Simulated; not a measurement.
```
CELL_PARAMETERS angstrom
      3.21814     0.00000     0.00000
     -1.60907     2.78699     0.00000
      0.00000     0.00000    21.52965
ATOMIC_POSITIONS crystal
  Ga 0.33333 0.66667 0.00453
  N  0.33333 0.66667 0.09173
  Ga 0.66667 0.33333 0.12853
  N  0.66667 0.33333 0.21549
  Zn 0.33333 0.66667 0.24707
  O  0.33333 0.66667 0.34220
  Zn 0.66667 0.33333 0.37170
  O  0.66667 0.33333 0.46663
  Zn 0.33333 0.66667 0.49613
  O  0.33333 0.66667 0.59117
  Zn 0.66667 0.33333 0.62049
  O  0.66667 0.33333 0.71588
  Zn 0.33333 0.66667 0.74473
  O  0.33333 0.66667 0.84125
  Zn 0.66667 0.33333 0.86865
  O  0.66667 0.33333 0.96923
```

All values below come from PBE (plane waves to 420 eV, PAW). Spin–orbit coupling is left out; PBE gaps are too small against experiment. Its k-point mesh 9×9×1, Fermi–Dirac width 0.01 eV.

This cell holds two materials in layers. Name them, and give its gap.

A (0001) superlattice of 2 layers of GaN and 6 of ZnO (both in the wurtzite type), in-plane lattice that of GaN; the cell holds Ga2N2Zn6O6.
```
Item                                                                                    Value
----------------------------------------------------------------------  ---------------------
strain of bulk ZnO held on this lattice, in plane and along the normal  -1.87 %, then +1.69 %
PBE gap of the superlattice over the mesh and listed points off it              under 0.05 eV
```
